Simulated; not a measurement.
Base system: LiH in the rock salt structure (space group Fm-3m, No. 225; a = 4.007 Å). Axes: x, y, z lie along the cube axes.

Level of theory: PBE, no spin-orbit coupling.

For the base:

| Quantity | Value |
|---|---|
| Smallest direct gap | 2.98 eV |

Modification: a free-standing slab of 5 layers (10 atoms, 2 a layer) is cut normal to the z axis, with 15 Å of vacuum and the in-plane cell held at bulk.

What happens to the smallest direct gap, excess energy per area of both faces and gap character?

The smallest direct gap drops by 0.178 eV to 2.81 eV; the excess energy per area of both faces (slab less bulk energy over the cell's area: twice a surface energy) amounts to 0.64 J/m²; the gap character amounts to indirect, M → Γ.

The excess energy carries the mismatch between the slab's and the bulk's meshes. Whether these cells are dynamically stable was not tested. Labels are those of the standard path for the cell's own space group.
